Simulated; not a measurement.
Adsorption energy and surface dipole of H on the unreconstructed (0001) surface of MoP (top plane Mo), one in a 2x2 cell, started at the site 'bridge Mo-Mo (span 3.2 Å)' and relaxed into a threefold Mo hollow (three Mo at 2.02 Å), worked from the runs' numbers; total energies count from the potentials' own zero.

Calculation: PBE (plane waves to 420 eV, PAW).

Slab: 29 atoms, 9.4 Å thick at the start under the adsorbate (thin: gaps and levels are the slab's own); k 5x5x1, smearing 0.1 eV, dipole-corrected; 12 atoms held, the rest relaxed; start symmetry kept, larger cells not searched; no spin, no spin-orbit, no U, no dispersion correction.

| quantity | value |
|---|---|
| slab with the adsorbate | -88383.155 eV |
| clean slab, same cell and mesh | -88366.450 eV |
| reference, ½ H2(g) | -15.872 eV |
| area of the cell | 36.42 Å² |
| shift of the top vacuum level on adsorption | 0.080 eV |

Problem. What is the adsorption energy against this reference?

Solution. E(slab + adsorbate) − E(slab) − E(reference) = -0.83 eV, so the adsorbate is more stable on the surface than in the reference, at a coverage of 2.75 a nm².

Problem. What dipole does the adsorbate add along the outward normal (Helmholtz relation, ε₀ = 0.005526 e/(V·Å))?

Solution. p = −ε₀·A·ΔV = -0.016 e·Å = -0.08 D; its negative end points to the vacuum, which raises the vacuum level.
